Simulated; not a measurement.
Starting structure for the (211) surface of tetragonal WSi2 in its 1x1 cell (cut with top plane Si, bottom plane Si), outermost plane spacing 0.47 Å in the ideal cut (one of several cuts of this face), with 2 Si a cell over the bulk's ratio.

```
CELL_PARAMETERS angstrom
      4.54850     0.00000     0.00000
      1.10972     6.34921     0.00000
      0.00000     0.00000    26.50000
ATOMIC_POSITIONS crystal
  Si 0.45312 0.19420 0.30353
  Si 0.90125 0.38625 0.32127
  W  0.35437 0.58044 0.33920
  Si 0.80749 0.77464 0.35713
  Si 0.25562 0.96669 0.37487
  W  0.70874 0.16089 0.39280
  Si 0.16186 0.35508 0.41073
  Si 0.60999 0.54714 0.42847
  W  0.06311 0.74133 0.44640
  Si 0.51623 0.93553 0.46433
  Si 0.96436 0.12758 0.48207
  W  0.41748 0.32178 0.50000
  Si 0.87060 0.51597 0.51793
  Si 0.31872 0.70802 0.53567
  W  0.77185 0.90222 0.55360
  Si 0.22497 0.09642 0.57153
  Si 0.67309 0.28847 0.58927
  W  0.12622 0.48266 0.60720
  Si 0.57934 0.67686 0.62513
  Si 0.02746 0.86891 0.64287
  W  0.48059 0.06311 0.66080
  Si 0.93371 0.25730 0.67873
  Si 0.38183 0.44936 0.69647
```

The numbers are results of PBE (plane waves to 420 eV, PAW), not measurements.

Set-up: 23 atoms, Si16W7, 10.4 Å thick at the start (thin: gaps and levels are the slab's own); mesh 9x6x1; 0.1 eV smearing; dipole correction on; all atoms relaxed; symmetry of the start imposed; no spin, no spin-orbit, no U.

### Question
Which atoms move most when this structure relaxes, how far, and what energy is gained?

### Answer
the energy falls by 0.69 eV. Moves over a fifth of the largest (Å, atoms counted from 1):

```csv
atom,Δx,Δy,Δz
Si1,0.17,0.12,-0.14
Si23,-0.17,-0.12,0.14
W3,-0.05,-0.01,0.17
Si5,-0.01,0.01,-0.18
Si19,0.01,-0.01,0.18
W21,0.05,0.01,-0.17
Si2,-0.04,0.05,0.03
Si22,0.04,-0.05,-0.03
Si10,-0.03,0.01,-0.05
Si14,0.03,-0.01,0.05
```

Path of the relaxation:

```
step  E − E_final (eV)  largest force component (eV/Å)
----  ----------------  ------------------------------
1                0.692                           1.998
2                0.181                           0.744
3                0.057                           0.228
4                0.026                           0.164
5                0.003                           0.082
6                0.001                           0.025
7                0.000                           0.014
```
